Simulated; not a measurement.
BN: response to strain

Base system: BN in the zinc blende structure (space group F-43m, No. 216).

```
CELL_PARAMETERS angstrom
      0.00000     1.81234     1.81234
      1.81234     0.00000     1.81234
      1.81234     1.81234     0.00000
ATOMIC_POSITIONS crystal
  B  0.00000 0.00000 0.00000
  N  0.25000 0.25000 0.25000
```

Cartesian axes are those of the cell as printed.

Strains are applied to the cell and any free atomic positions relax; under biaxial strain the out-of-plane vector relaxes too.

Method: PBE (PAW; 420 eV plane waves; no SOC).

Candidates:
(a) biaxial strain +1.50 %, plane normal [001], relaxed out of plane
(b) biaxial strain +2.50 %, plane normal [001], relaxed out of plane
(c) biaxial strain −1.50 %, plane normal [001], relaxed out of plane

**Question.** Order them by out-of-plane strain, lowest first.

**Answer.** (b) biaxial strain +2.50 %, plane normal [001], relaxed out of plane (-1.09 %), (a) biaxial strain +1.50 %, plane normal [001], relaxed out of plane (-0.65 %), (c) biaxial strain −1.50 %, plane normal [001], relaxed out of plane (+0.64 %)

No phonon test of stability was made.
